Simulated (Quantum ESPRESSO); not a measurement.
Short convergence ladders for TaN (P31m, 6 atoms in the cell)

```
CELL_PARAMETERS angstrom
      5.23454     0.00000     0.00000
     -2.61727     4.53325     0.00000
      0.00000     0.00000     2.92932
ATOMIC_POSITIONS crystal
  Ta 0.00000 0.00000 0.01707
  Ta 0.33333 0.66667 0.50000
  Ta 0.66667 0.33333 0.50000
  N  0.39239 0.00000 0.00000
  N  0.60761 0.60761 0.00000
  N  0.00000 0.39239 0.00000
```

Base method: PBEsol, GBRV 1.5 ultrasoft (PBESOL) pseudopotentials (plane waves; Quantum ESPRESSO 7.5).

Base settings: ecutwfc = 40 Ry; ecutrho = 320 Ry; occupations = smearing; smearing = fd; degauss = 0.0073499 Ry; potentials = {Ta: ta_pbesol_v1.uspp.F.UPF, N: n_pbesol_v1.2.uspp.F.UPF}; K_POINTS = automatic 4 4 5 0 0 0; conv_thr = 1e-10 Ry; mixing_beta = 0.3.

The count of work is k-points × plane waves × bands × iterations; it is no time. 

**Shifted k-point meshes**

Only quantities that move along the ladder and can be compared are tabulated.

| K_POINTS | free energy less the last step's (meV/atom) | pressure (GPa) | largest difference of a force vector from the last step's (eV/Å) | count of work / last |
|---|---|---|---|---|
| automatic 1 1 2 1 1 1 | 161.29 | -7.49 | 0.114 | 0.0028 |
| automatic 2 2 3 1 1 1 | -36.52 | -11.64 | 0.198 | 0.0094 |
| automatic 3 3 5 1 1 1 | 1.64 | -11.29 | 0.039 | 0.032 |
| automatic 4 4 6 1 1 1 | -1.40 | -11.30 | 0.014 | 0.061 |
| automatic 5 5 7 1 1 1 | 0.87 | -11.25 | 0.010 | 0.10 |
| automatic 11 11 16 1 1 1 | 0.00 | -11.27 | 0.000 | 1.0 |

Coarsest K_POINTS that holds the pressure within 1 GPa of the last step, with all finer ones: automatic 2 2 3 1 1 1, at 0.0094 of the last step's count of work; the step before is off by 3.8 GPa.

Coarsest K_POINTS that holds the free energy within 2 meV/atom of the last step, with all finer ones: automatic 3 3 5 1 1 1, at 0.032 of the last step's count of work; the step before is off by 37 meV/atom.

Coarsest K_POINTS that holds the forces within 0.02 eV/Å: not settled: the last two steps still differ by 0.010 eV/Å, over half the tolerance, so the ladder does not show it.

**The k-point mesh at a smearing width of 0.05 eV**

In this ladder: degauss = 0.0036749 Ry.

The second cell is the first with its lattice scaled by 0.98.

Only quantities that move along the ladder and can be compared are tabulated.

| K_POINTS | free energy less the last step's (meV/atom) | energy of the compressed cell less the first (meV/atom) | pressure (GPa) | largest difference of a force vector from the last step's (eV/Å) | count of work / last |
|---|---|---|---|---|---|
| automatic 3 3 4 0 0 0 | 17.17 | 1.04 | -10.97 | 0.060 | 0.042 |
| automatic 4 4 6 0 0 0 | 4.87 | 0.00 | -11.18 | 0.022 | 0.067 |
| automatic 6 6 8 0 0 0 | -0.45 | -0.62 | -11.33 | 0.008 | 0.16 |
| automatic 8 8 12 0 0 0 | 0.49 | -0.48 | -11.28 | 0.002 | 0.33 |
| automatic 12 12 18 0 0 0 | 0.00 | -0.48 | -11.29 | 0.000 | 1.0 |

Coarsest K_POINTS that holds the pressure within 0.05 GPa of the last step, with all finer ones: automatic 6 6 8 0 0 0, at 0.16 of the last step's count of work; the step before is off by 0.11 GPa.

Coarsest K_POINTS that holds the energy of the compressed cell less the first within 0.2 meV/atom of the last step, with all finer ones: automatic 6 6 8 0 0 0, at 0.16 of the last step's count of work; the step before is off by 0.48 meV/atom.

Coarsest K_POINTS that holds the forces within 0.01 eV/Å of the last step, with all finer ones: automatic 6 6 8 0 0 0, at 0.16 of the last step's count of work; the step before is off by 0.022 eV/Å.

The energy difference between the two cells stays within 1 meV/atom of the last step's from automatic 4 4 6 0 0 0 on, the total only from automatic 6 6 8 0 0 0 on: much of the error is common to both cells and cancels.

**The mesh under tetrahedron occupations**

In this ladder: occupations = tetrahedra_opt; smearing = default; degauss = default.

Only quantities that move along the ladder and can be compared are tabulated.

```tsv
K_POINTS	free energy less the last step's (meV/atom)	pressure (GPa)	largest difference of a force vector from the last step's (eV/Å)	count of work / last
automatic 3 3 5 0 0 0	14.76	-11.01	0.028	0.030
automatic 5 5 7 0 0 0	4.21	-11.24	0.017	0.066
automatic 7 7 11 0 0 0	1.13	-11.29	0.002	0.18
automatic 14 14 21 0 0 0	0.00	-11.31	0.000	1.0
```

Coarsest K_POINTS that holds the pressure within 0.2 GPa of the last step, with all finer ones: automatic 5 5 7 0 0 0, at 0.066 of the last step's count of work; the step before is off by 0.30 GPa.

Coarsest K_POINTS that holds the forces within 0.005 eV/Å of the last step, with all finer ones: automatic 7 7 11 0 0 0, at 0.18 of the last step's count of work; the step before is off by 0.017 eV/Å.

Coarsest K_POINTS that holds the free energy within 5 meV/atom of the last step, with all finer ones: automatic 5 5 7 0 0 0, at 0.066 of the last step's count of work; the step before is off by 15 meV/atom.

On the base run: the starting cell comes from a database of computed structures (which also holds hypothetical and non-ambient phases and stackings), without a prior relaxation at this level. Its lattice was rescaled by up to half a per cent. One atom was moved a little off its site on purpose. Spin polarisation is off. In the base run, with a pressure of about -11 GPa the cell is away from its equilibrium volume at this level. Without a gap this mesh is coarse (it stands for a supercell whose shortest vector is 15 Å).
